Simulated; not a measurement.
wurtzite GaN, (11-20) cell, strained to AlN (held in plane at the lattice of AlN): strain -2.73 and -4.30 % in plane, +2.47 % along the normal after relaxing.

```xyz
8
Lattice="5.4218 0.0000 0.0000 0.0000 5.0182 0.0000 0.0000 0.0000 3.2977" Properties=species:S:1:pos:R:3 pbc="T T T"
Ga     0.0072    -0.0222     0.0000
N      0.0324     1.9090     0.0000
Ga     3.6073     2.4869     0.0000
N      3.5821     4.4181     0.0000
Ga     2.7181    -0.0222     1.6488
N      2.7433     1.9090     1.6488
Ga     0.8965     2.4869     1.6488
N      0.8712     4.4181     1.6488
```

Methods: PBE (plane waves to 420 eV, PAW); r2SCAN (plane waves to 500 eV, PAW); PBE with spin-orbit coupling (plane waves to 420 eV, PAW); HSE06 (plane waves to 420 eV, PAW); HSE06 with spin-orbit coupling (plane waves to 420 eV, PAW). Geometries and values that name no level are of the first. Values not marked SOC have no spin–orbit coupling; PBE gaps are too small against experiment. Its k-point mesh 6×6×9, Fermi–Dirac width 0.01 eV. HSE06 ran on meshes of its own (4×4×6, 3×4×5); its edges and gaps are taken over the mesh and over extra points off it, mostly where PBE has its edges.

All levels ran on one geometry.

```
level       mesh  gap (eV)  valence edge over the mean potential (eV)  conduction edge (eV)
---------  -----  --------  -----------------------------------------  --------------------
PBE        6×6×9      1.92                                       4.71                  6.63
r2SCAN     6×6×9      2.34                                       4.44                  6.78
HSE06      4×4×6       ___                                        ___                   ___
PBE+SOC    6×6×9      1.92                                       4.71                  6.63
HSE06+SOC  3×4×5       ___                                        ___                   ___
```

Q: Some entries are withheld; supply them.

A: 
- HSE06, gap (eV): 3.20
- HSE06, valence edge over the mean potential (eV): 3.87
- HSE06, conduction edge (eV): 7.07
- HSE06+SOC, gap (eV): 3.20
- HSE06+SOC, valence edge over the mean potential (eV): 3.87
- HSE06+SOC, conduction edge (eV): 7.07
